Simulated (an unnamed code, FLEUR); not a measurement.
A FLEUR input for a self-consistent single point of Mg (P6_3/mmc, 4 atoms in the cell) (DFT, PBE, all-electron FLAPW (FLEUR), scalar-relativistic valence):

Input of the input generator:

```
Mg FLAPW
&input film=f /
6.0915869606 0.0000004734 0.0000000000
-3.0457938903 5.2754688205 0.0000000000
0.0000000000 0.0000000000 19.7864662050
1.0
1.0 1.0 1.0

4
12 0.0000000000 0.0000000000 -0.0000000000
12 0.0000000000 0.0000000000 0.5000000000
12 0.3333333333 0.6666666667 0.2500000000
12 0.6666666667 0.3333333333 0.7500000000

&comp jspins=1 /
&kpt div1=8 div2=8 div3=3 gamma=t /
&end /
```

```xml
<?xml version="1.0" encoding="UTF-8" standalone="no"?>
<fleurInput fleurInputVersion="0.39">
   <comment>
      Mg FLAPW                                                                                            
   </comment>
   <calculationSetup>
      <cutoffs Kmax="3.8" Gmax="13.3" GmaxXC="13.3" numbands="0"/>
      <scfLoop itmax="80" minDistance="0.00001" maxIterBroyd="40" imix="Anderson" alpha="0.05" precondParam="0.0" spinf="2.0"/>
      <coreElectrons ctail="T" frcor="F" kcrel="0" coretail_lmax="0"/>
      <xcFunctional name="pbe" relativisticCorrections="F"/>
      <magnetism jspins="1"/>
      <soc l_soc="F" theta="0.0" phi="0.0" spav="F"/>
      <expertModes spex="0" secvar="F"/>
      <geometryOptimization l_f="T" forcealpha="1.0" forcemix="BFGS" epsdisp="0.00001" epsforce="0.00001"/>
      <ldaU l_linMix="F" mixParam="0.05" spinf="1.0"/>
   </calculationSetup>
   <cell>
      <bzIntegration valenceElectrons="40.0" mode="gauss" fermiSmearingEnergy="0.00367493">
         <kPointListSelection listName="default-1"/>
         <!-- k-points included here -->
         <xi:include xmlns:xi="http://www.w3.org/2001/XInclude" href="kpts.xml"> </xi:include>
      </bzIntegration>
      <!-- symmetry operations included here -->
      <xi:include xmlns:xi="http://www.w3.org/2001/XInclude" href="sym.xml"> </xi:include>
      <bulkLattice scale="1.0">
         <bravaisMatrix>
            <row-1>    6.0915869605999999     0.0000004734000000     0.0000000000000000</row-1>
            <row-2>   -3.0457938903000001     5.2754688205000004     0.0000000000000000</row-2>
            <row-3>    0.0000000000000000     0.0000000000000000    19.7864662050000000</row-3>
         </bravaisMatrix>
      </bulkLattice>
   </cell>
   <atomSpecies>
      <species name="Magnesium (Mg)" element="Mg" atomicNumber="12">
         <mtSphere radius="2.63" gridPoints="925" logIncrement="0.013"/>
         <atomicCutoffs lmax="10" lnonsphr="8"/>
         <electronConfig flipSpins="F">
            <coreConfig>(1s1/2)</coreConfig>
            <valenceConfig>(2s1/2) (2p1/2) (2p3/2) (3s1/2)</valenceConfig>
         </electronConfig>
         <energyParameters s="3" p="3" d="3" f="4"/>
         <lo type="SCLO" l="0" n="2" eDeriv="0"/>
         <lo type="SCLO" l="1" n="2" eDeriv="0"/>
      </species>
   </atomSpecies>
   <atomGroups>
      <atomGroup species="Magnesium (Mg)">
         <relPos label="                   1">.0000000000 .0000000000 .0000000000</relPos>
         <relPos label="                   2">.0000000000 .0000000000 1.000/2.000</relPos>
         <force calculate="T" relaxXYZ="TTT"/>
      </atomGroup>
      <atomGroup species="Magnesium (Mg)">
         <relPos label="                   3">1.000/3.000 -1.000/3.000 1.000/4.000</relPos>
         <relPos label="                   4">-1.000/3.000 1.000/3.000 -1.000/4.000</relPos>
         <force calculate="T" relaxXYZ="TTT"/>
      </atomGroup>
   </atomGroups>
   <output dos="F" band="F" slice="F">
      <checks vchk="F" cdinf="F"/>
      <bandDOS minEnergy="-.5*Htr" maxEnergy="0.5*Htr" sigma="0.015" storeEVData="T"/>
      <vacuumDOS vacdos="F" integ="F" star="F" nstars="0" locx1="0.0" locy1="0.0" locx2="0.0" locy2="0.0" nstm="0" tworkf="0.0"/>
      <unfoldingBand unfoldBand="F" supercellX="1" supercellY="1" supercellZ="1"/>
      <plotting iplot="0" polar="F">
         <plot TwoD="T" vec1="  1.0  0.0  0.0" vec2="  0.0  1.0  0.0" vec3="  0.0  0.0  1.0" zero="  0.0  0.0  0.0" file="plot"/>
      </plotting>
      <chargeDensitySlicing numkpt="0" minEigenval="0.0" maxEigenval="0.0" nnne="0" pallst="F"/>
      <specialOutput eonly="F"/>
      <magneticCircularDichroism mcd="F" energyLo="-10.0" energyUp="0.0"/>
   </output>
  <!-- We include the file relax.xml here to enable relaxations (see documentation) -->
  <xi:include xmlns:xi="http://www.w3.org/2001/XInclude" href="relax.xml"> <xi:fallback/> </xi:include>
</fleurInput>
```

Q: Write the same calculation as an input for the unnamed code.

A: This is the input that was run; spellings and numerical settings could be chosen otherwise.

Unnamed-code input:
```yaml
# Mg
crystal:
  lattice:
    - [3.223529, 0.000000, 0.000000]
    - [-1.611765, 2.791658, 0.000000]
    - [0.000000, 0.000000, 10.470547]
  atoms:
    - { symbol: Mg, position: [0.000000, 0.000000, 0.000000] }
    - { symbol: Mg, position: [0.000000, 0.000000, 0.500000] }
    - { symbol: Mg, position: [0.333333, 0.666667, 0.250000] }
    - { symbol: Mg, position: [0.666667, 0.333333, 0.750000] }
basis:
  ecutwfc: 420.0
kpoints:
  mp_grid:
    grid: [8, 8, 3]
hamiltonian:
  xc: pbe
  pseudopotentials:
    paw: { folder: ./paw }
    kind: paw
scf:
  occupations:
    method: gaussian
    width: 0.1
output:
  forces: true
  eigenvalues: true
  stress: true
```

Basis settings and potentials, where a program has them, do not carry over. This input uses DFT, PBE, plane waves, PAW files.

The starting cell comes from a database of computed structures (which also holds hypothetical and non-ambient phases and stackings), without a prior relaxation at this level. Its lattice was rescaled by a random factor within 2.5 % of one.
